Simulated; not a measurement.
**A computed series for ZnO: response to strain**

Take ZnO in the wurtzite structure (space group P6_3mc, No. 186; a = 3.230 Å, c = 5.214 Å) as the base. Axes: x lies along a and z along c of the hexagonal cell.

Strains are applied to the cell and any free atomic positions relax.

Computed with PBEsol/PAW, spin-orbit coupling left out.

Notes on the quantities. energy relative to the base: free energy F.

```csv
case,electron mass,energy relative to the base,band gap,shortest interatomic distance
base,0.13 mₑ (at Γ),0 meV/atom,0.70 eV,1.969 Å
uniaxial strain ε_xx = −3.00 %,"0.14 mₑ along x, 0.14 mₑ along y, 0.14 mₑ along z (at Γ)",?,0.69 eV,1.948 Å
uniaxial strain ε_xx = −2.40 %,0.14 mₑ (at Γ),?,0.69 eV,?
uniaxial strain ε_xx = −1.80 %,0.14 mₑ (at Γ),+2.4 meV/atom,0.70 eV,1.957 Å
uniaxial strain ε_xx = −1.20 %,0.14 mₑ (at Γ),+1.1 meV/atom,0.70 eV,?
uniaxial strain ε_xx = −0.60 %,0.13 mₑ (at Γ),+0.3 meV/atom,0.70 eV,1.965 Å
```

Complete the table.


- uniaxial strain ε_xx = −3.00 %, energy relative to the base: +6.8 meV/atom
- uniaxial strain ε_xx = −2.40 %, energy relative to the base: +4.3 meV/atom
- uniaxial strain ε_xx = −2.40 %, shortest interatomic distance: 1.952 Å
- uniaxial strain ε_xx = −1.20 %, shortest interatomic distance: 1.961 Å

Effective masses come from finite differences of ±0.01 Å⁻¹. No phonon test of stability was made.
